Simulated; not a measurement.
The parent structure is Sn in the diamond structure (space group Fd-3m, No. 227).

Sn is modelled in the cubic space group Fd-3m, origin choice 1 (No. 227), the diamond structure, Pearson symbol cF8. Lattice parameters: a = b = c = 6.655 Å, α = β = γ = 90.00°. Sn on 8b has 4 Sn at 2.882 Å (tetrahedral). (Neighbours: up to the widest gap in distance over summed covalent radii, below 1.35, at either atom.)
(The calculation used a cell of 2 atoms; values per cell refer to that cell.)

The other end (x = 1) is Ge in the diamond structure (space group Fd-3m, No. 227): 23.91 Å³/atom, gap zero.

All numbers come from PBE, spin-orbit coupling left out.

Base values:

| Property | Value |
|---|---|
| Band gap | zero |
| Volume per atom | 36.85 Å³ |

Now apply this change: a fraction x = 0.75 of the Sn sites is given to Ge, ordered in a cell of 8 atoms (starting symmetry Pmmn) and fully relaxed.

Tabulated Pauling electronegativity and covalent radius: Sn 1.96, 1.39 Å; Ge 2.01, 1.20 Å.

Starting cell:

```
CELL_PARAMETERS angstrom
      0.00000    -3.00532     3.00532
     -6.01065     0.00000     0.00000
      0.00000    -6.01065    -6.01065
ATOMIC_POSITIONS crystal
  Sn 0.00000 0.75000 0.75000
  Ge 0.00000 0.75000 0.25000
  Ge 0.50000 0.25000 0.00000
  Ge 0.50000 0.25000 0.50000
  Ge 0.00000 0.00000 0.00000
  Ge 0.00000 0.00000 0.50000
  Sn 0.50000 0.50000 0.25000
  Ge 0.50000 0.50000 0.75000
```

Question: Predict the new mixing energy.

Answer: The mixing energy is +0.03 eV/atom (to 0.01 eV only: unlike meshes or grids).

Question: What happens to the band gap?

Answer: The band gap stays zero.

Question: Estimate the effect on the volume per atom.

Answer: The volume per atom falls by 9.95 Å³ (36.85 Å³ → 26.90 Å³).

Each cell is one ordered arrangement of few atoms, which overstates ordering effects compared with a random alloy. No phonon test of stability was made. The final runs are not spin-polarised. A zero or small gap of Ge can be the functional's error rather than a property of the material.
